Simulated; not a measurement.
CsCl-type TlI (high-temperature phase), treated with r²SCAN-D4 (PAW).

Numerical settings: plane-wave cutoff 500 eV, 10×10×10 k mesh, Fermi–Dirac smearing 0.05 eV, scalar-relativistic PAW data made under PBE.

Cell (relaxed at this level):

```
TlI
1.0
    4.24525     0.00000     0.00000
    0.00000     4.24525     0.00000
    0.00000     0.00000     4.24525
Tl I
1 1
Direct
  0.00000   0.00000   0.00000
  0.50000   0.50000   0.50000
```

Problem. Give the computed band gap.

Solution. 
- band gap: 2.11 eV (on the SCF k mesh)

Note: a distance lies near a switch of the dispersion term, which can move the cell.

Spin–orbit coupling is not included; with these elements it can move the gap by several tenths of an eV or more.

Static lattice: no zero-point or thermal effects.

It cost roughly 50 core-seconds of CPU time.
